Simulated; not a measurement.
Adsorption energy and surface dipole of H on the 1x1 (111) surface of fcc Ag, one in a 2x2 cell, started at the site 'hollow Ag-Ag-Ag over Ag at depth 4.7 Å', worked from the runs' numbers; total energies count from the potentials' own zero.

Method: PBE (plane waves to 420 eV, PAW).

Model: 17-atom slab, 7.1 Å thick at the start under the adsorbate (thin: gaps and levels are the slab's own), 6x6x1 mesh, Fermi-Dirac 0.1 eV, dipole correction, 8 atoms held, the rest relaxed; held to the start's symmetry, so lower structures may exist; no spin, no spin-orbit, no U, no dispersion correction. At the end it is bonded to 3 Ag. In PBE it is, or lies within 0.03 eV of, the lowest of the starts that converged.

```csv
quantity,value
slab with the adsorbate,-121461.725 eV
"clean slab, same cell and mesh",-121446.106 eV
"reference, ½ H2(g)",-15.872 eV
area of the cell,29.81 Å²
change of the step from the bottom to the top vacuum level,0.080 eV
```

Task: What is the adsorption energy against this reference?

Result: E(slab + adsorbate) − E(slab) − E(reference) = 0.25 eV, so in this state the adsorbate is less stable than in the reference, at a coverage of 3.35 a nm².
